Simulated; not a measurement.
Input:

```
Li
1.0
    1.53538     0.88645     7.41606
   -1.53538     0.88645     7.41606
    0.00000    -1.77290     7.41606
Li
3
Direct
  0.77778   0.77778   0.77778
  0.22222   0.22222   0.22222
  0.00000   0.00000   0.00000
```

Computed with PBEsol, DFPT electron-phonon coupling, linearised Boltzmann equation (plane waves, PAW, scalar-relativistic). Cell: relaxed with this functional, without spin-orbit coupling.

### Question
What phonon-limited resistivity does this give at 300 K?

### Answer
10.3 (x), 10.3 (y), 9.4 (z) μΩ·cm.

### Question
How long is the mean free path there?

### Answer
10.4 (x), 10.4 (y), 10.7 (z) nm, weighted by the current that each state carries. Wires not much wider than this gain resistivity from their walls.

A metal at this level (no band gap). Only scattering by harmonic phonons is included (no impurities, grain boundaries, electron-electron scattering or thermal expansion). Spin-orbit coupling is left out. The run warned that the eigensolver left some states short of its tolerance. Halving the electron mesh (32x32x32) moves the resistivity by up to 3 % at 300 K, the mean free path by up to 7 %. Smearing 0.20 eV; phonons on a 5x5x5 q mesh, which this run doesn't test.

Li (R-3m) is not the form stable at room temperature and pressure; it is a metastable, high-pressure, high- or low-temperature or hypothetical form.
